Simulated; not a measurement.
Li2MnO3 (C2/m, No. 12) was calculated with PBEsol (PAW).

Run with plane-wave cutoff 520 eV, 8×8×8 k mesh, Fermi–Dirac smearing 0.01 eV, spin-polarised with parallel moments, scalar-relativistic PAW data made under PBE.

Properties against volume:

Shape and atoms are relaxed at each volume.

| V (Å³/atom) | P (GPa) | direct gap at Γ (eV) | smallest gap on the k mesh (eV) |
|---|---|---|---|
| 7.799 | 5.50 | 2.068 | 1.304 |
| 7.962 | 2.60 | 2.068 | 1.334 |
| 8.124 | 0.00 | 2.064 | 1.362 |
| 8.287 | -2.33 | 2.059 | 1.388 |
| 8.449 | -4.42 | 2.053 | 1.412 |

The fundamental gap (1.36 eV at the equilibrium volume, with added k points) lies elsewhere than Γ–Γ.

Note: the magnetic order was assumed, not searched for or taken from measurement; the relaxation could not lower the start's symmetry, so the cell can be a saddle point above a distorted one; without U or exact exchange, gaps and moments of open d shells tend to come out too small.
